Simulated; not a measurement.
Ge, response to strain

Base system: Ge in the diamond structure (space group Fd-3m, No. 227; a = 5.761 Å). Axes: x, y, z lie along the cube axes.

Strains are applied to the cell and any free atomic positions relax; under biaxial strain the out-of-plane vector relaxes too.

Calculations: PBE, no spin-orbit coupling.

Candidates:
(a) biaxial strain +1.70 %, plane normal [001], relaxed out of plane
(b) biaxial strain −4.24 %, plane normal [110], relaxed out of plane
(c) uniaxial strain ε_xx = +1.66 %
(d) isotropic strain −0.37 %

Notes on the quantities. energy relative to the base: free energy F.

**Question.** Order them by energy relative to the base, highest first.

**Answer.** (b) biaxial strain −4.24 %, plane normal [110], relaxed out of plane (+39 meV/atom), (a) biaxial strain +1.70 %, plane normal [001], relaxed out of plane (+4.6 meV/atom), (c) uniaxial strain ε_xx = +1.66 % (+2.0 meV/atom), (d) isotropic strain −0.37 % (+0.6 meV/atom)

The mesh was chosen for an insulator and is coarse for the gapless case. Whether these cells are dynamically stable was not tested.
